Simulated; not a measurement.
(Al,Ga)N alloys, zinc blende start, 32-atom cells

Cells and atoms relaxed. Order is of the mixed sites (0 random, negative unlike neighbours favoured); cells of high symmetry are ordered arrangements. Enthalpies are against end members in the zinc blende type. AlN and GaN need not be stable in the zinc blende type, so that mixing against the stable forms can cost more.

These are PBE (plane waves to 420 eV, PAW) values and carry that method's errors. No spin–orbit coupling; PBE gaps are too small against experiment.

| site fractions | space group | order in the first shell | volume (Å³/atom) | mixing enthalpy (meV a site of the first mixed sublattice) | PBE gap (eV) |
|---|---|---|---|---|---|
| (1) Al 0.125, Ga 0.875 | Fmm2 | -0.05 | 11.62 | 2 | 1.81 |
| (2) Al 0.188, Ga 0.812 | C2 | -0.09 | 11.55 | 3 | 1.95 |
| (3) Al 0.250, Ga 0.750 | Cm | -0.06 | 11.48 | 4 | 2.09 |
| (4) Al 0.375, Ga 0.625 | P1 | -0.07 | 11.34 | 5 | 2.36 |
| (5) Al 0.500, Ga 0.500 | P1 | -0.08 | 11.20 | 5 | 2.63 |
| (6) Al 0.500, Ga 0.500 | Fmm2 | 0.00 | 11.20 | 5 | 2.60 |
| (7) Al 0.500, Ga 0.500 | P1 | -0.21 | 11.20 | 4 | 2.64 |
| (8) Al 0.500, Ga 0.500 | P1 | -0.04 | 11.20 | 5 | 2.61 |
| (9) Al 0.625, Ga 0.375 | P1 | -0.07 | 11.07 | 4 | 2.94 |
| (10) Al 0.625, Ga 0.375 | Cm | -0.02 | 11.07 | 4 | 2.91 |
| (11) Al 0.625, Ga 0.375 | C222 | -0.24 | 11.07 | 4 | 2.93 |
| (12) Al 0.625, Ga 0.375 | P1 | -0.02 | 11.07 | 4 | 2.91 |
| (13) Al 0.750, Ga 0.250 | Cm | -0.06 | 10.93 | 3 | 3.24 |
| (14) Al 0.875, Ga 0.125 | Fmm2 | -0.05 | 10.80 | 2 | (withheld) |

Problem. What belongs in the gaps?

Solution. 
- (14) Al 0.875, Ga 0.125, PBE gap (eV): 3.30
